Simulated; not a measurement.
Take PbF2 in the fluorite structure (space group Fm-3m, No. 225; a = 5.899 Å) as the base. Axes: x, y, z lie along the cube axes.

Level of theory: DFT with PBEsol, PAW potentials and a 420 eV plane-wave cutoff, no spin-orbit coupling.

Now apply this change: the cell is scaled by 0.9950 in all directions, atoms relaxed at fixed cell.

Q: Predict the stress tensor and what it implies for the stiffness.

A: Stress of the strained cell less that of the base (GPa, compression positive):
```
   1.19    0.00    0.00
   0.00    1.19    0.00
   0.00    0.00    1.19
```

Then B = −ΔP/(ΔV/V₀) with ΔV/V₀ = -0.0149 gives secant stiffness values (nonlinear terms included at this strain): B ≈ 80 GPa.

No phonon test of stability was made.
